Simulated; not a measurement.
CsPbBr3: pressure series

Consider CsPbBr3 in the cubic perovskite structure (space group Pm-3m, No. 221).

```xyz
5
Lattice="6.0028 0.0000 0.0000 0.0000 6.0028 0.0000 0.0000 0.0000 6.0028" Properties=species:S:1:pos:R:3 pbc="T T T"
Cs     0.0000     0.0000     0.0000
Pb     3.0014     3.0014     3.0014
Br     0.0000     3.0014     3.0014
Br     3.0014     3.0014     0.0000
Br     3.0014     0.0000     3.0014
```

Cell and atoms are relaxed at each pressure.

Computed with PBE, scalar-relativistic without spin-orbit coupling, earlier PAW set.

**Question.** Only one of these keeps a band gap. Which?
(A) pressure 50 GPa
(B) pressure 30 GPa
(C) pressure 7 GPa

**Answer.** C, pressure 7 GPa. Computed: pressure 30 GPa: zero; pressure 50 GPa: zero; pressure 7 GPa: 0.74 eV

The mesh was chosen for an insulator and is coarse for the gapless case. With Pb present, leaving out spin-orbit coupling can change the band edges. Load acts through the strain it causes; cell and atoms are relaxed under it. Whether these cells are dynamically stable was not tested. Competing high-pressure phases were not computed. The final runs are not spin-polarised. Many cubic perovskites are stable only at high temperature; tilts and polar distortions were not tested. This is not the structure that CsPbBr3 has at room temperature and ambient pressure. A zero or small gap of CsPbBr3 under pressure 30 GPa and CsPbBr3 under pressure 50 GPa can be the functional's error rather than a property of the material.
